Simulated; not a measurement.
## MgB2, response to strain

Base system: MgB2 (space group P6/mmm, No. 191; a = 3.075 Å, c = 3.525 Å; relaxed with 0.1 eV smearing).

Strains are applied to the cell and any free atomic positions relax.

Computed with PBE/PAW, spin-orbit coupling left out.

Notes on the quantities. pressure: mean of the normal stresses, compression positive; energy relative to the base: free energy F.

```tsv
change	shortest interatomic distance	pressure	energy relative to the base
base	1.776 Å	0.0 GPa	0 meV/atom
isotropic strain −2.00 %	1.740 Å	10.3 GPa	+17 meV/atom
isotropic strain −1.50 %	1.749 Å	7.5 GPa	+9.6 meV/atom
isotropic strain −1.00 %	1.758 Å	4.8 GPa	+4.2 meV/atom
isotropic strain −0.50 %	1.767 Å	2.4 GPa	+1.0 meV/atom
isotropic strain +0.50 %	1.784 Å	-2.2 GPa	+1.0 meV/atom
isotropic strain +1.00 %	1.793 Å	-4.3 GPa	+4.0 meV/atom
isotropic strain +1.50 %	1.802 Å	-6.3 GPa	+8.9 meV/atom
isotropic strain +2.00 %	1.811 Å	-8.1 GPa	+16 meV/atom
isotropic strain +2.50 %	1.820 Å	-9.8 GPa	+24 meV/atom
```

Whether these cells are dynamically stable was not tested. The final runs are not spin-polarised.
